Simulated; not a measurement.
Take MgTe in the zinc blende structure (space group F-43m, No. 216; a = 6.5094 Å) as the base.

Structures relaxed with PBE (plane waves to 420 eV, PAW, without spin-orbit coupling).

Base:

Simulated powder pattern, Cu Kα1, λ = 1.54056 Å (kinematic, ideal powder, no thermal factors, no anomalous dispersion; the 8 strongest lines at most, above 2 %, up to 2θ = 90°):

```json
[
 {"2θ (°)": "23.65", "I/Imax (%)": "100", "hkl": "(111)"},
 {"2θ (°)": "27.38", "I/Imax (%)": "31", "hkl": "(200)"},
 {"2θ (°)": "39.11", "I/Imax (%)": "55", "hkl": "(220)"},
 {"2θ (°)": "46.22", "I/Imax (%)": "49", "hkl": "(311)"},
 {"2θ (°)": "62.10", "I/Imax (%)": "20", "hkl": "(331)"},
 {"2θ (°)": "70.86", "I/Imax (%)": "19", "hkl": "(422)"},
 {"2θ (°)": "75.89", "I/Imax (%)": "15", "hkl": "(511)"},
 {"2θ (°)": "88.87", "I/Imax (%)": "15", "hkl": "(531)"}
]
```

One thing is altered: every lattice vector is shortened by 0.50 %, atoms relaxed at fixed cell.

Question: Where do the lines fall after the change?

Answer: 
Simulated powder pattern, Cu Kα1, λ = 1.54056 Å (kinematic, ideal powder, no thermal factors, no anomalous dispersion; the 8 strongest lines at most, above 2 %, up to 2θ = 90°):

| 2θ (°) | d (Å) | I/Imax (%) | hkl |
|---|---|---|---|
| 23.77 | 3.739 | 100 | (111) |
| 27.52 | 3.238 | 31 | (200) |
| 39.31 | 2.290 | 55 | (220) |
| 46.46 | 1.953 | 49 | (311) |
| 62.45 | 1.486 | 20 | (331) |
| 71.27 | 1.322 | 19 | (422) |
| 76.34 | 1.246 | 15 | (333) |
| 89.43 | 1.095 | 15 | (531) |

The indices refer to the base's conventional cell; one index is shown for lines that coincide.

The cells carry an imposed strain or load. Stability against distortions was not tested.

The program is a first-principles code.
